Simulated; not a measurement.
Electronic density of states of amorphous Ti20O37N2, density 3.50 g/cm³, on a 2×2×2 Γ-centred mesh with a Gaussian width of 0.1 eV; energies count from the Fermi level, which in this cell lies at the foot of the conduction band. Cell and mesh are small, so fine structure isn't converged. All values below come from PBE, scalar-relativistic without spin-orbit coupling (plane waves to 420 eV, PAW). Sampling: a 2×2×2 Γ-centred mesh; Fermi-Dirac width 0.02 eV; no spin polarisation.

The cell was made by melting and quenching with the CHGNet potential and then relaxed with DFT. O and N atoms were pushed apart under 1.9 Å during the dynamics, to hinder bonds among them. The hot cell started wider than the set density and was brought back towards it in steps. It is the lowest in DFT energy of 2 quenches. It is a model cell: composition and starting density were chosen by hand, and all elements were melted together. No dispersion term was used. Its density started from a set value of 3.60 and ended at 3.50 g/cm³. The simulated quench (nominally 570 K/ps over its main leg) is rapid and tends to freeze in more defects than a deposited or slowly cooled glass has. One small periodic cell is one sample of the glass; other quenches scatter about these values. Volume and shape were free in the relaxation. On a 2×2×2 Γ-centred mesh force components of up to 0.26 eV/Å stay, since the relaxation ran on the zone centre alone.

```json
[
 {"E - EF (eV)": "-12.00", "states/(eV atom)": "0.00"},
 {"E - EF (eV)": "-11.90", "states/(eV atom)": "0.00"},
 {"E - EF (eV)": "-11.80", "states/(eV atom)": "0.00"},
 {"E - EF (eV)": "-11.70", "states/(eV atom)": "0.06"},
 {"E - EF (eV)": "-11.60", "states/(eV atom)": "0.17"},
 {"E - EF (eV)": "-11.50", "states/(eV atom)": "0.10"},
 {"E - EF (eV)": "-11.40", "states/(eV atom)": "0.01"},
 {"E - EF (eV)": "-11.30", "states/(eV atom)": "0.00"},
 {"E - EF (eV)": "-11.20", "states/(eV atom)": "0.00"},
 {"E - EF (eV)": "-11.10", "states/(eV atom)": "0.00"},
 {"E - EF (eV)": "-11.00", "states/(eV atom)": "0.00"},
 {"E - EF (eV)": "-10.90", "states/(eV atom)": "0.00"},
 {"E - EF (eV)": "-10.80", "states/(eV atom)": "0.00"},
 {"E - EF (eV)": "-10.70", "states/(eV atom)": "0.00"},
 {"E - EF (eV)": "-10.60", "states/(eV atom)": "0.00"},
 {"E - EF (eV)": "-10.50", "states/(eV atom)": "0.00"},
 {"E - EF (eV)": "-10.40", "states/(eV atom)": "0.00"},
 {"E - EF (eV)": "-10.30", "states/(eV atom)": "0.00"},
 {"E - EF (eV)": "-10.20", "states/(eV atom)": "0.00"},
 {"E - EF (eV)": "-10.10", "states/(eV atom)": "0.00"},
 {"E - EF (eV)": "-10.00", "states/(eV atom)": "0.00"},
 {"E - EF (eV)": "-9.90", "states/(eV atom)": "0.00"},
 {"E - EF (eV)": "-9.80", "states/(eV atom)": "0.00"},
 {"E - EF (eV)": "-9.70", "states/(eV atom)": "0.00"},
 {"E - EF (eV)": "-9.60", "states/(eV atom)": "0.00"},
 {"E - EF (eV)": "-9.50", "states/(eV atom)": "0.00"},
 {"E - EF (eV)": "-9.40", "states/(eV atom)": "0.00"},
 {"E - EF (eV)": "-9.30", "states/(eV atom)": "0.00"},
 {"E - EF (eV)": "-9.20", "states/(eV atom)": "0.00"},
 {"E - EF (eV)": "-9.10", "states/(eV atom)": "0.00"},
 {"E - EF (eV)": "-9.00", "states/(eV atom)": "0.00"},
 {"E - EF (eV)": "-8.90", "states/(eV atom)": "0.00"},
 {"E - EF (eV)": "-8.80", "states/(eV atom)": "0.00"},
 {"E - EF (eV)": "-8.70", "states/(eV atom)": "0.00"},
 {"E - EF (eV)": "-8.60", "states/(eV atom)": "0.00"},
 {"E - EF (eV)": "-8.50", "states/(eV atom)": "0.00"},
 {"E - EF (eV)": "-8.40", "states/(eV atom)": "0.00"},
 {"E - EF (eV)": "-8.30", "states/(eV atom)": "0.00"},
 {"E - EF (eV)": "-8.20", "states/(eV atom)": "0.00"},
 {"E - EF (eV)": "-8.10", "states/(eV atom)": "0.00"},
 {"E - EF (eV)": "-8.00", "states/(eV atom)": "0.00"},
 {"E - EF (eV)": "-7.90", "states/(eV atom)": "0.00"},
 {"E - EF (eV)": "-7.80", "states/(eV atom)": "0.00"},
 {"E - EF (eV)": "-7.70", "states/(eV atom)": "0.00"},
 {"E - EF (eV)": "-7.60", "states/(eV atom)": "0.01"},
 {"E - EF (eV)": "-7.50", "states/(eV atom)": "0.07"},
 {"E - EF (eV)": "-7.40", "states/(eV atom)": "0.20"},
 {"E - EF (eV)": "-7.30", "states/(eV atom)": "0.23"},
 {"E - EF (eV)": "-7.20", "states/(eV atom)": "0.34"},
 {"E - EF (eV)": "-7.10", "states/(eV atom)": "0.42"},
 {"E - EF (eV)": "-7.00", "states/(eV atom)": "0.53"},
 {"E - EF (eV)": "-6.90", "states/(eV atom)": "0.58"},
 {"E - EF (eV)": "-6.80", "states/(eV atom)": "0.64"},
 {"E - EF (eV)": "-6.70", "states/(eV atom)": "0.74"},
 {"E - EF (eV)": "-6.60", "states/(eV atom)": "0.76"},
 {"E - EF (eV)": "-6.50", "states/(eV atom)": "0.88"},
 {"E - EF (eV)": "-6.40", "states/(eV atom)": "0.96"},
 {"E - EF (eV)": "-6.30", "states/(eV atom)": "0.96"},
 {"E - EF (eV)": "-6.20", "states/(eV atom)": "1.06"},
 {"E - EF (eV)": "-6.10", "states/(eV atom)": "1.15"},
 {"E - EF (eV)": "-6.00", "states/(eV atom)": "1.15"},
 {"E - EF (eV)": "-5.90", "states/(eV atom)": "1.15"},
 {"E - EF (eV)": "-5.80", "states/(eV atom)": "1.20"},
 {"E - EF (eV)": "-5.70", "states/(eV atom)": "1.13"},
 {"E - EF (eV)": "-5.60", "states/(eV atom)": "1.02"},
 {"E - EF (eV)": "-5.50", "states/(eV atom)": "1.00"},
 {"E - EF (eV)": "-5.40", "states/(eV atom)": "0.99"},
 {"E - EF (eV)": "-5.30", "states/(eV atom)": "0.96"},
 {"E - EF (eV)": "-5.20", "states/(eV atom)": "0.89"},
 {"E - EF (eV)": "-5.10", "states/(eV atom)": "0.85"},
 {"E - EF (eV)": "-5.00", "states/(eV atom)": "0.79"},
 {"E - EF (eV)": "-4.90", "states/(eV atom)": "0.76"},
 {"E - EF (eV)": "-4.80", "states/(eV atom)": "0.79"},
 {"E - EF (eV)": "-4.70", "states/(eV atom)": "0.83"},
 {"E - EF (eV)": "-4.60", "states/(eV atom)": "0.82"},
 {"E - EF (eV)": "-4.50", "states/(eV atom)": "0.79"},
 {"E - EF (eV)": "-4.40", "states/(eV atom)": "0.83"},
 {"E - EF (eV)": "-4.30", "states/(eV atom)": "0.85"},
 {"E - EF (eV)": "-4.20", "states/(eV atom)": "0.84"},
 {"E - EF (eV)": "-4.10", "states/(eV atom)": "0.90"},
 {"E - EF (eV)": "-4.00", "states/(eV atom)": "0.95"},
 {"E - EF (eV)": "-3.90", "states/(eV atom)": "0.92"},
 {"E - EF (eV)": "-3.80", "states/(eV atom)": "0.89"},
 {"E - EF (eV)": "-3.70", "states/(eV atom)": "0.91"},
 {"E - EF (eV)": "-3.60", "states/(eV atom)": "0.96"},
 {"E - EF (eV)": "-3.50", "states/(eV atom)": "0.90"},
 {"E - EF (eV)": "-3.40", "states/(eV atom)": "0.81"},
 {"E - EF (eV)": "-3.30", "states/(eV atom)": "0.80"},
 {"E - EF (eV)": "-3.20", "states/(eV atom)": "0.68"},
 {"E - EF (eV)": "-3.10", "states/(eV atom)": "0.60"},
 {"E - EF (eV)": "-3.00", "states/(eV atom)": "0.64"},
 {"E - EF (eV)": "-2.90", "states/(eV atom)": "0.64"},
 {"E - EF (eV)": "-2.80", "states/(eV atom)": "0.50"},
 {"E - EF (eV)": "-2.70", "states/(eV atom)": "0.28"},
 {"E - EF (eV)": "-2.60", "states/(eV atom)": "0.10"},
 {"E - EF (eV)": "-2.50", "states/(eV atom)": "0.01"},
 {"E - EF (eV)": "-2.40", "states/(eV atom)": "0.00"},
 {"E - EF (eV)": "-2.30", "states/(eV atom)": "0.00"},
 {"E - EF (eV)": "-2.20", "states/(eV atom)": "0.00"},
 {"E - EF (eV)": "-2.10", "states/(eV atom)": "0.06"},
 {"E - EF (eV)": "-2.00", "states/(eV atom)": "0.17"},
 {"E - EF (eV)": "-1.90", "states/(eV atom)": "0.09"},
 {"E - EF (eV)": "-1.80", "states/(eV atom)": "0.01"},
 {"E - EF (eV)": "-1.70", "states/(eV atom)": "0.00"},
 {"E - EF (eV)": "-1.60", "states/(eV atom)": "0.00"},
 {"E - EF (eV)": "-1.50", "states/(eV atom)": "0.00"},
 {"E - EF (eV)": "-1.40", "states/(eV atom)": "0.00"},
 {"E - EF (eV)": "-1.30", "states/(eV atom)": "0.00"},
 {"E - EF (eV)": "-1.20", "states/(eV atom)": "0.00"},
 {"E - EF (eV)": "-1.10", "states/(eV atom)": "0.00"},
 {"E - EF (eV)": "-1.00", "states/(eV atom)": "0.00"},
 {"E - EF (eV)": "-0.90", "states/(eV atom)": "0.00"},
 {"E - EF (eV)": "-0.80", "states/(eV atom)": "0.04"},
 {"E - EF (eV)": "-0.70", "states/(eV atom)": "0.16"},
 {"E - EF (eV)": "-0.60", "states/(eV atom)": "0.13"},
 {"E - EF (eV)": "-0.50", "states/(eV atom)": "0.02"},
 {"E - EF (eV)": "-0.40", "states/(eV atom)": "0.00"},
 {"E - EF (eV)": "-0.30", "states/(eV atom)": "0.00"},
 {"E - EF (eV)": "-0.20", "states/(eV atom)": "0.04"},
 {"E - EF (eV)": "-0.10", "states/(eV atom)": "0.18"},
 {"E - EF (eV)": "0.00", "states/(eV atom)": "0.26"},
 {"E - EF (eV)": "0.10", "states/(eV atom)": "0.34"},
 {"E - EF (eV)": "0.20", "states/(eV atom)": "0.42"},
 {"E - EF (eV)": "0.30", "states/(eV atom)": "0.52"},
 {"E - EF (eV)": "0.40", "states/(eV atom)": "0.65"},
 {"E - EF (eV)": "0.50", "states/(eV atom)": "0.81"},
 {"E - EF (eV)": "0.60", "states/(eV atom)": "0.93"},
 {"E - EF (eV)": "0.70", "states/(eV atom)": "0.98"},
 {"E - EF (eV)": "0.80", "states/(eV atom)": "0.88"},
 {"E - EF (eV)": "0.90", "states/(eV atom)": "0.89"},
 {"E - EF (eV)": "1.00", "states/(eV atom)": "0.94"},
 {"E - EF (eV)": "1.10", "states/(eV atom)": "0.95"},
 {"E - EF (eV)": "1.20", "states/(eV atom)": "0.94"},
 {"E - EF (eV)": "1.30", "states/(eV atom)": "0.94"}
]
```

The highest filled and lowest empty levels are 0.07 eV apart on this mesh; the broadening hides this spacing completely, and the curve shows no dip there. It is not the band gap of the glass: both levels lie at the conduction-band edge, while the valence band ends near -2.60 eV, with isolated filled levels near -2.00 and -0.70 eV in between. So small a spacing is near the smearing width and the bands' dispersion over the mesh, so it is a value of this cell and mesh. The run was not spin-polarised, and allowing spin could change the filled levels near the conduction-band edge.
